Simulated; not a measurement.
What uniaxial strain ε_zz = +1.50 % does to Li2S

The reference is Li$_{2}$S in the anti-fluorite structure (space group Fm-3m, No. 225; a = 5.7057 Å). Axes: x, y, z lie along the cube axes.

One thing is altered: the cell is stretched by 1.50 % along z with no lateral relaxation; the atoms relax in the strained cell.

Method: PBE/PAW, no spin-orbit coupling. Γ-centred 10×10×10 mesh, Fermi–Dirac width 0.05 eV.

```tsv
quantity	base	changed	shift
volume per atom	15.48 Å³	15.71 Å³	+0.23 Å³
space group	Fm-3m (No. 225)	I4/mmm (No. 139)	–
shortest interatomic distance	247.1 pm	248.3 pm	+1.2 pm
energy relative to the base (free energy F)	0 meV/atom	+0.9 meV/atom	+0.9 meV/atom
pressure (mean of the normal stresses, compression positive)	0.0 kbar	-5.9 kbar	-5.9 kbar
band gap	3.39 eV	3.37 eV	-0.028 eV
gap character	–	indirect, Γ → X	–
smallest direct gap	4.25 eV	4.15 eV	-0.092 eV
electron mass	0.64 mₑ along k, 0.34 mₑ across (at X)	0.63 mₑ along k, 0.35 mₑ across (at X)	–
valence-band top at Γ (three highest levels, from the VBM)	0.00, 0.00, 0.00 eV	0.00, 0.00, -0.05 eV	–
valley order (the lowest conduction-band minima on the path, energy above the VBM, named in the base's zone)	X along ⟨100⟩ 3.39 eV; Γ 4.25 eV	X along [100] 3.37 eV; X along [001] 3.43 eV; Γ 4.15 eV	–
stress (xx, yy, zz, yz, xz, xy; compression positive)	–	(-0.27, -0.27, -1.24, 0.00, 0.00, 0.00) GPa	–
```

Final structure:

```xyz
3
Lattice="0.0000 2.8528 2.8956 2.8528 0.0000 2.8956 2.8528 2.8528 0.0000" Properties=species:S:1:pos:R:3 pbc="T T T"
Li     1.4264     1.4264     1.4478
Li     4.2792     4.2792     4.3434
S      0.0000     0.0000     0.0000
```

Masses are band curvatures over ±0.01 Å⁻¹ around the edge. Along k means along the line from Γ to the band edge. Stability against distortions was not tested. Labels are those of the standard path for the cell's own space group.
